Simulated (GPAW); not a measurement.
**Variants of one calculation on ScOF (P2_1/c, 12 atoms in the cell)**

```yaml
crystal:
  lattice:
    - [5.18428, 0.00000, 0.00000]
    - [0.00000, 5.15595, 0.00000]
    - [-0.89897, 0.00000, 5.17202]
  atoms:
    - { symbol: Sc, position: [0.69219, 0.47249, 0.28775] }
    - { symbol: Sc, position: [0.30781, 0.52751, 0.71225] }
    - { symbol: Sc, position: [0.30781, 0.97249, 0.21225] }
    - { symbol: Sc, position: [0.69219, 0.02751, 0.78775] }
    - { symbol: O, position: [0.54410, 0.74629, 0.01216] }
    - { symbol: O, position: [0.45590, 0.25371, 0.98784] }
    - { symbol: O, position: [0.45590, 0.24629, 0.48784] }
    - { symbol: O, position: [0.54410, 0.75371, 0.51216] }
    - { symbol: F, position: [0.94311, 0.32531, 0.65783] }
    - { symbol: F, position: [0.05689, 0.67469, 0.34217] }
    - { symbol: F, position: [0.05689, 0.82531, 0.84217] }
    - { symbol: F, position: [0.94311, 0.17469, 0.15783] }
```

Base run A: LDA (Perdew-Wang 92), GPAW PAW datasets LDA (gpaw-data 1.0.1) (GPAW), self-consistent single point.

Its settings: mode = pw; ecut = 950 eV; xc = LDA; kpts = 3 3 3; mesh shift (steps) = 0 0 0; occupations.name = fermi-dirac; occupations.width = 0 eV; nbands = -6; convergence.density = 1e-05 e/electron; convergence.bands = -4; symmetry.symmorphic = false; symmetry.tolerance = 0.0005; maxiter = 150.

The starting cell comes from a database of computed structures (which also holds hypothetical and non-ambient phases and stackings), without a prior relaxation at this level. Another mesh or the band path of this cell gives a smaller gap, so this value is not converged in the mesh.

ΔF is the free energy per atom less that of run A. A dash stands where there is no value to compare (another energy zero or no entropy term, no result, no spin, no clean gap, or a mesh too coarse for one). 

Runs B sample the zone with one or two k-points, far too few for so small a cell.

Run A gave: largest force (eV/Å) 0.152; gap on the mesh (eV) 4.532; k-points 10.

Runs:
- B: kpts = 1 1 1
- C: kpts = 2 2 2

What does run C change against A?

The free energy rises by 2.5 meV/atom, the largest force goes from 0.152 to 0.144 eV/Å and the gap on the mesh goes from 4.532 to 4.404 eV.

```json
[
 {"run": "A", "ΔF (meV/atom)": "0.00", "largest force (eV/Å)": "0.152", "gap on the mesh (eV)": "4.532", "k-points": "10"},
 {"run": "B", "ΔF (meV/atom)": "143.8", "largest force (eV/Å)": "0.354", "gap on the mesh (eV)": "–", "k-points": "1"},
 {"run": "C", "ΔF (meV/atom)": "2.5", "largest force (eV/Å)": "0.144", "gap on the mesh (eV)": "4.404", "k-points": "8"}
]
```
